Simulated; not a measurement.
The parent structure is IrO2 in the rutile structure (space group P4_2/mnm, No. 136).

```
CELL_PARAMETERS angstrom
      4.48769     0.00000     0.00000
      0.00000     4.48769     0.00000
      0.00000     0.00000     3.16146
ATOMIC_POSITIONS crystal
  Ir 0.00000 0.00000 0.00000
  Ir 0.50000 0.50000 0.50000
  O  0.30859 0.30859 0.00000
  O  0.80859 0.19141 0.50000
  O  0.19141 0.80859 0.50000
  O  0.69141 0.69141 0.00000
```

Calculations: r2SCAN, PAW, 500 eV (no SOC).

Base values:

| Item | Value |
|---|---|
| Pressure | 0.0 GPa |
| Band gap | zero |

It is then changed as follows: every lattice vector is stretched by 1.02 %; the atoms relax in the strained cell.

Problem. How does this affect the pressure and band gap?

Solution. The pressure (mean of the normal stresses, compression positive) goes from zero to -8.6 GPa; the band gap stays zero.

No phonon test of stability was made. No Hubbard U is applied, and correlation can decide whether such a compound is a metal. The final runs are not spin-polarised.
